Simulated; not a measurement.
# CdF2: shear stress against shear

CdF2 (fluorite, Fm-3m, 13.725 Å³/atom and stress up to 0.01 GPa in the relaxed cell, cube axes along x, y and z) under an engineering shear γ in the xy plane. PBE in a plane-wave DFT program (PAW, default set), 420 eV, 10×10×10 Γ-centred mesh, Fermi-Dirac smearing 0.05 eV; ions are relaxed, or left where forces stay under 0.02 eV/Å, within the symmetry of each cell. Against the start cell, which lies near the measured one, the relaxed cell differs by 5.2 % in volume; the values below rest on it. Stress is positive for a compressed cell.

Here s stands for strain and y for shear stress.

| strain (%) | shear stress (GPa) |
|---|---|
| 0.00 | 0.00 |
| 0.58 | -0.10 |
| 1.14 | -0.19 |
| 1.72 | -0.28 |
| 4.00 | ? |

Taking a straight line for y over the 4 complete rows: Means: s 0.86000, y -0.143. About the means, the sum of products is -0.26600 and the sum of squares of s is 1.6360; the slope is their ratio. Least squares gives y = -0.003 - 0.1626·s. Residuals (row less fit): 0.003, -0.003, -0.002, 0.003; standard error 0.004 (degrees of freedom: 2). The slope gives the elastic constant C44 = 16.3 ± 0.3 GPa (± standard error of the fit, which holds the terms cut off).

### Question
Estimate the missing y (s = 4.00); what did the run itself give?

### Answer
y = -0.003 - 0.1626 × 4.00 = -0.653 GPa. The calculation gives -0.65 GPa, which the fit meets to the printed digits. The row lies outside the fitted rows, so this is an extrapolation. The scatter of the fitted rows lies at the last printed digit.

Rows are the converged runs of the series near zero and its far end, less any whose ions stayed unrelaxed beside relaxed ones; series whose fitted rows scatter by over a few per cent of the range, as at a crossing or softening among them, aren't shown in this form. Most that stay on the fit to the last digits aren't either.
